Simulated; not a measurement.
A calculation on TiS2 (Fd-3m, No. 227, 12 atoms in the cell; start mp-9027; a measured phase of this formula has another space group) returned lattice constant a 9.826 Å, cohesive energy 5.08 eV/atom.

Question: Which level of theory produced these numbers?
A. LDA
B. PBEsol
C. PBE
D. PBE-D3(BJ)

Answer: C, PBE

The others give: PBE-D3(BJ) 9.610 Å, 5.46 eV/atom; PBEsol 9.618 Å, 5.53 eV/atom; LDA 9.500 Å, 6.10 eV/atom.

Unless a cell is named, each level is at its own relaxed cell (LDA 17.86, PBE 19.76, PBE-D3(BJ) 18.49, PBEsol 18.54 Å³/atom).

Caveats: the relaxation could not lower the start's symmetry, so the cell can be a saddle point above a distorted one (PBE-D3(BJ), PBEsol, LDA, PBE). The program's density-functional and Hartree–Fock values are scalar-relativistic unless marked +SOC, with PAW data made under PBE.

A start named mp-… is a Materials Project structure, which need not be a measured phase.
